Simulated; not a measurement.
Step 3 of a relaxation of a melt-quenched model of amorphous Zr23O44 on rock-salt TiN (111). It is a model cell: composition and starting density were chosen by hand.

```yaml
crystal:
  lattice:
    - [9.00904, 0.00000, 0.00000]
    - [0.00000, 10.40274, 0.00000]
    - [0.00000, 0.00000, 17.97995]
  atoms:
    - { symbol: N, position: [0.16456, 0.08223, 0.02294] }
    - { symbol: N, position: [0.00325, 0.33070, 0.02823] }
    - { symbol: N, position: [0.17628, 0.58258, 0.01466] }
    - { symbol: N, position: [0.00333, 0.83973, 0.00981] }
    - { symbol: N, position: [0.50328, 0.08274, 0.02369] }
    - { symbol: N, position: [0.33492, 0.33298, 0.01810] }
    - { symbol: N, position: [0.50708, 0.56659, 0.01071] }
    - { symbol: N, position: [0.33474, 0.82877, 0.02305] }
    - { symbol: N, position: [0.83376, 0.08281, 0.01755] }
    - { symbol: N, position: [0.67326, 0.33089, 0.01882] }
    - { symbol: N, position: [0.83349, 0.58119, 0.01053] }
    - { symbol: N, position: [0.66737, 0.84019, 0.01206] }
    - { symbol: N, position: [0.00370, 0.99498, 0.15372] }
    - { symbol: N, position: [0.17151, 0.24635, 0.15230] }
    - { symbol: N, position: [0.00475, 0.49845, 0.15247] }
    - { symbol: N, position: [0.17029, 0.74334, 0.15125] }
    - { symbol: N, position: [0.33700, 0.99622, 0.15187] }
    - { symbol: N, position: [0.50407, 0.24556, 0.15177] }
    - { symbol: N, position: [0.33797, 0.49521, 0.15122] }
    - { symbol: N, position: [0.50629, 0.74538, 0.15109] }
    - { symbol: N, position: [0.67240, 0.99407, 0.15224] }
    - { symbol: N, position: [0.83753, 0.24762, 0.15435] }
    - { symbol: N, position: [0.67299, 0.49613, 0.15104] }
    - { symbol: N, position: [0.83777, 0.74305, 0.15044] }
    - { symbol: N, position: [0.17044, 0.41177, 0.28691] }
    - { symbol: N, position: [0.00309, 0.15963, 0.28967] }
    - { symbol: N, position: [0.17457, 0.90838, 0.29011] }
    - { symbol: N, position: [0.00575, 0.65676, 0.29080] }
    - { symbol: N, position: [0.50737, 0.40835, 0.28926] }
    - { symbol: N, position: [0.34151, 0.16005, 0.28862] }
    - { symbol: N, position: [0.50655, 0.90874, 0.28698] }
    - { symbol: N, position: [0.34107, 0.66181, 0.28707] }
    - { symbol: N, position: [0.84024, 0.40948, 0.29401] }
    - { symbol: N, position: [0.67509, 0.16308, 0.29033] }
    - { symbol: N, position: [0.83972, 0.90765, 0.28915] }
    - { symbol: N, position: [0.67321, 0.65997, 0.29040] }
    - { symbol: Ti, position: [0.00155, 0.17276, 0.08436] }
    - { symbol: Ti, position: [0.16427, 0.41233, 0.08020] }
    - { symbol: Ti, position: [0.00388, 0.66239, 0.08024] }
    - { symbol: Ti, position: [0.17122, 0.91513, 0.08546] }
    - { symbol: Ti, position: [0.33433, 0.16550, 0.07560] }
    - { symbol: Ti, position: [0.50449, 0.40956, 0.08045] }
    - { symbol: Ti, position: [0.34521, 0.65978, 0.08338] }
    - { symbol: Ti, position: [0.49885, 0.91000, 0.08167] }
    - { symbol: Ti, position: [0.67141, 0.17249, 0.08579] }
    - { symbol: Ti, position: [0.84316, 0.41401, 0.08037] }
    - { symbol: Ti, position: [0.66399, 0.66234, 0.07955] }
    - { symbol: Ti, position: [0.83845, 0.91305, 0.08625] }
    - { symbol: Ti, position: [0.17179, 0.07684, 0.22115] }
    - { symbol: Ti, position: [0.00234, 0.32973, 0.22083] }
    - { symbol: Ti, position: [0.17082, 0.57926, 0.22019] }
    - { symbol: Ti, position: [0.00542, 0.82601, 0.22168] }
    - { symbol: Ti, position: [0.50554, 0.07729, 0.21952] }
    - { symbol: Ti, position: [0.34127, 0.32780, 0.21800] }
    - { symbol: Ti, position: [0.50733, 0.57839, 0.21829] }
    - { symbol: Ti, position: [0.33842, 0.82622, 0.21947] }
    - { symbol: Ti, position: [0.83889, 0.07644, 0.22204] }
    - { symbol: Ti, position: [0.67347, 0.32827, 0.22194] }
    - { symbol: Ti, position: [0.83970, 0.57856, 0.22126] }
    - { symbol: Ti, position: [0.67266, 0.82442, 0.22031] }
    - { symbol: Ti, position: [0.00439, 0.98861, 0.35315] }
    - { symbol: Ti, position: [0.17153, 0.24701, 0.34518] }
    - { symbol: Ti, position: [0.00934, 0.49159, 0.35827] }
    - { symbol: Ti, position: [0.17262, 0.73832, 0.35205] }
    - { symbol: Ti, position: [0.34800, 0.99216, 0.35169] }
    - { symbol: Ti, position: [0.50554, 0.23725, 0.35263] }
    - { symbol: Ti, position: [0.33770, 0.49500, 0.34520] }
    - { symbol: Ti, position: [0.50320, 0.74449, 0.35243] }
    - { symbol: Ti, position: [0.67137, 0.99660, 0.34783] }
    - { symbol: Ti, position: [0.84872, 0.23883, 0.35734] }
    - { symbol: Ti, position: [0.67199, 0.49541, 0.35008] }
    - { symbol: Ti, position: [0.84554, 0.74251, 0.35351] }
    - { symbol: Zr, position: [0.65759, 0.02312, 0.95116] }
    - { symbol: Zr, position: [0.43401, 0.95759, 0.65545] }
    - { symbol: Zr, position: [0.35285, 0.47795, 0.49877] }
    - { symbol: Zr, position: [0.31364, 0.48122, 0.93973] }
    - { symbol: Zr, position: [0.49661, 0.64420, 0.79485] }
    - { symbol: Zr, position: [0.90499, 0.58885, 0.79189] }
    - { symbol: Zr, position: [0.19069, 0.88008, 0.50204] }
    - { symbol: Zr, position: [0.26701, 0.66295, 0.65015] }
    - { symbol: Zr, position: [0.68634, 0.63499, 0.50672] }
    - { symbol: Zr, position: [0.69051, 0.47329, 0.93972] }
    - { symbol: Zr, position: [0.01427, 0.02829, 0.94439] }
    - { symbol: Zr, position: [0.97124, 0.43017, 0.60922] }
    - { symbol: Zr, position: [0.03848, 0.30665, 0.81022] }
    - { symbol: Zr, position: [0.57900, 0.29073, 0.59768] }
    - { symbol: Zr, position: [0.19624, 0.21358, 0.49962] }
    - { symbol: Zr, position: [0.78590, 0.04719, 0.78106] }
    - { symbol: Zr, position: [0.46294, 0.26453, 0.80387] }
    - { symbol: Zr, position: [0.70103, 0.98189, 0.50665] }
    - { symbol: Zr, position: [0.04388, 0.07318, 0.64681] }
    - { symbol: Zr, position: [0.18990, 0.75509, 0.94747] }
    - { symbol: Zr, position: [0.87930, 0.78245, 0.63680] }
    - { symbol: Zr, position: [0.82617, 0.75387, 0.94199] }
    - { symbol: Zr, position: [0.15309, 0.85336, 0.77668] }
    - { symbol: O, position: [0.56460, 0.08135, 0.58116] }
    - { symbol: O, position: [0.81031, 0.92826, 0.87161] }
    - { symbol: O, position: [0.23181, 0.00288, 0.70721] }
    - { symbol: O, position: [0.14923, 0.44019, 0.86619] }
    - { symbol: O, position: [0.83369, 0.06318, 0.42551] }
    - { symbol: O, position: [0.94859, 0.15279, 0.86201] }
    - { symbol: O, position: [0.06758, 0.24933, 0.59172] }
    - { symbol: O, position: [0.54997, 0.50085, 0.56053] }
    - { symbol: O, position: [0.54636, 0.26975, 0.70441] }
    - { symbol: O, position: [0.89088, 0.98538, 0.58156] }
    - { symbol: O, position: [0.49832, 0.43747, 0.85495] }
    - { symbol: O, position: [0.52412, 0.06450, 0.42300] }
    - { symbol: O, position: [0.25187, 0.23263, 0.79370] }
    - { symbol: O, position: [0.19197, 0.52075, 0.58189] }
    - { symbol: O, position: [0.50727, 0.57954, 0.42494] }
    - { symbol: O, position: [0.33093, 0.32787, 0.41769] }
    - { symbol: O, position: [0.77140, 0.67885, 0.71935] }
    - { symbol: O, position: [0.33989, 0.67306, 0.86956] }
    - { symbol: O, position: [0.33923, 0.82370, 0.42266] }
    - { symbol: O, position: [0.19319, 0.56998, 0.42281] }
    - { symbol: O, position: [0.02310, 0.82666, 0.42604] }
    - { symbol: O, position: [0.78798, 0.33553, 0.58276] }
    - { symbol: O, position: [0.86635, 0.60052, 0.57874] }
    - { symbol: O, position: [0.95354, 0.92008, 0.72562] }
    - { symbol: O, position: [0.92016, 0.17348, 0.72148] }
    - { symbol: O, position: [0.00811, 0.71776, 0.85939] }
    - { symbol: O, position: [0.98550, 0.43700, 0.71906] }
    - { symbol: O, position: [0.17626, 0.92823, 0.87637] }
    - { symbol: O, position: [0.37015, 0.29972, 0.55506] }
    - { symbol: O, position: [0.37339, 0.79763, 0.73741] }
    - { symbol: O, position: [0.69706, 0.64943, 0.85933] }
    - { symbol: O, position: [0.02828, 0.30653, 0.42819] }
    - { symbol: O, position: [0.08990, 0.78879, 0.58972] }
    - { symbol: O, position: [0.84289, 0.42565, 0.84961] }
    - { symbol: O, position: [0.17844, 0.06051, 0.42460] }
    - { symbol: O, position: [0.61780, 0.97229, 0.71894] }
    - { symbol: O, position: [0.60619, 0.13013, 0.84807] }
    - { symbol: O, position: [0.69490, 0.80493, 0.57065] }
    - { symbol: O, position: [0.82741, 0.57343, 0.42507] }
    - { symbol: O, position: [0.08999, 0.68328, 0.72102] }
    - { symbol: O, position: [0.40918, 0.55303, 0.71048] }
    - { symbol: O, position: [0.22579, 0.04291, 0.56595] }
    - { symbol: O, position: [0.67485, 0.81876, 0.42899] }
    - { symbol: O, position: [0.37397, 0.80797, 0.58674] }
```

All values below come from PBE, scalar-relativistic without spin-orbit coupling (plane waves to 420 eV, PAW). Sampling: a 2×2×1 Γ-centred mesh; Fermi-Dirac width 0.1 eV; no spin polarisation.

Problem. What forces act on the atoms?

Solution. 
```
atom     Fx     Fy     Fz
----  -----  -----  -----
N1     0.02   0.05  -0.07
N2     0.00  -0.08   0.19
N3    -0.22  -0.15   0.17
N4     0.04   0.09   0.28
N5    -0.12   0.03   0.01
N6     0.06  -0.07   0.00
N7     0.01   0.06   0.01
N8     0.09   0.08   0.06
N9    -0.05   0.08   0.13
N10   -0.04  -0.14   0.07
N11    0.16  -0.19   0.20
N12   -0.11   0.03   0.07
N13   -0.02  -0.03  -0.10
N14   -0.03  -0.03  -0.13
N15    0.00  -0.18   0.04
N16    0.09   0.08  -0.02
N17    0.03   0.05  -0.11
N18   -0.01   0.04  -0.16
N19    0.06   0.01  -0.15
N20   -0.07   0.02  -0.07
N21    0.03   0.02  -0.05
N22    0.02  -0.04  -0.09
N23   -0.07  -0.05  -0.09
N24   -0.08   0.05  -0.02
N25   -0.07   0.00  -0.17
N26    0.00  -0.03  -0.19
N27    0.00  -0.01  -0.08
N28   -0.03   0.01  -0.24
N29    0.01   0.00  -0.19
N30   -0.10  -0.06  -0.24
N31    0.02   0.10  -0.14
N32   -0.01   0.07  -0.18
N33    0.02  -0.01  -0.13
N34   -0.03   0.06  -0.22
N35   -0.02  -0.02  -0.18
N36    0.01   0.09  -0.16
Ti37  -0.06   0.18  -0.02
Ti38  -0.08   0.19   0.01
Ti39  -0.01  -0.04  -0.39
Ti40  -0.12  -0.10   0.04
Ti41   0.02  -0.03  -0.10
Ti42   0.01  -0.01   0.08
Ti43   0.18  -0.12   0.09
Ti44  -0.03  -0.13  -0.08
Ti45   0.05   0.22   0.08
Ti46   0.05   0.29  -0.09
Ti47  -0.06   0.11   0.01
Ti48   0.21  -0.08   0.10
Ti49  -0.02  -0.05   0.05
Ti50  -0.12  -0.04   0.10
Ti51  -0.09   0.04   0.32
Ti52  -0.01  -0.07   0.18
Ti53  -0.03  -0.03   0.16
Ti54   0.12  -0.05   0.12
Ti55   0.06   0.05   0.12
Ti56   0.06  -0.07  -0.02
Ti57   0.00  -0.06   0.19
Ti58   0.04  -0.13   0.22
Ti59   0.08   0.08   0.22
Ti60  -0.03  -0.03   0.18
Ti61   0.01   0.17   0.06
Ti62   0.20  -0.13   0.08
Ti63   0.18  -0.07   0.13
Ti64   0.08  -0.15   0.10
Ti65   0.09   0.02   0.07
Ti66   0.13  -0.11   0.15
Ti67   0.11  -0.02   0.20
Ti68   0.06  -0.22   0.09
Ti69   0.15  -0.15   0.03
Ti70   0.06  -0.03   0.19
Ti71  -0.03   0.00   0.09
Ti72   0.05   0.00   0.13
Zr73  -0.15   0.02  -0.10
Zr74  -0.07  -0.07   0.13
Zr75  -0.05   0.01   0.28
Zr76   0.13  -0.07   0.07
Zr77  -0.13   0.05   0.24
Zr78  -0.10   0.04  -0.03
Zr79  -0.10  -0.09   0.23
Zr80   0.14   0.08   0.09
Zr81  -0.01  -0.15   0.35
Zr82  -0.05   0.03  -0.03
Zr83   0.26  -0.05  -0.01
Zr84   0.04  -0.13  -0.04
Zr85   0.11   0.05   0.23
Zr86   0.07  -0.01  -0.01
Zr87   0.06   0.07   0.33
Zr88  -0.19  -0.02   0.17
Zr89  -0.07   0.00   0.29
Zr90  -0.02   0.02   0.34
Zr91  -0.09  -0.04   0.13
Zr92  -0.01   0.03   0.03
Zr93  -0.05  -0.18   0.25
Zr94  -0.06  -0.12  -0.14
Zr95   0.15   0.18   0.19
O96    0.03  -0.03  -0.08
O97    0.02   0.04  -0.13
O98    0.06   0.01  -0.03
O99   -0.18  -0.04  -0.17
O100   0.05   0.12  -0.20
O101   0.00   0.07  -0.01
O102   0.03   0.00  -0.09
O103   0.01   0.09  -0.04
O104   0.10   0.02  -0.11
O105  -0.04   0.05  -0.11
O106  -0.02   0.00  -0.05
O107  -0.20   0.11  -0.08
O108   0.00  -0.03  -0.06
O109   0.06  -0.01  -0.07
O110   0.07   0.14  -0.24
O111  -0.10   0.02  -0.06
O112   0.16   0.07  -0.09
O113   0.22  -0.12  -0.18
O114  -0.06   0.06  -0.06
O115  -0.24   0.09  -0.22
O116  -0.08   0.04  -0.04
O117  -0.02   0.03  -0.02
O118  -0.07   0.13  -0.10
O119   0.04  -0.01  -0.13
O120   0.00  -0.06  -0.09
O121  -0.04  -0.01   0.00
O122   0.03   0.02  -0.03
O123  -0.04  -0.04  -0.18
O124  -0.04  -0.06   0.06
O125  -0.09   0.05  -0.10
O126  -0.09   0.03   0.01
O127  -0.26   0.17  -0.15
O128  -0.02   0.00  -0.11
O129   0.10   0.04  -0.09
O130  -0.09  -0.08  -0.22
O131   0.01  -0.07  -0.02
O132   0.07   0.03  -0.02
O133  -0.06   0.00  -0.12
O134  -0.08   0.06  -0.10
O135  -0.02  -0.10  -0.08
O136  -0.02  -0.06  -0.07
O137   0.05   0.04  -0.04
O138  -0.05   0.12  -0.19
O139   0.09   0.02  -0.01
```
(forces in eV/Å)
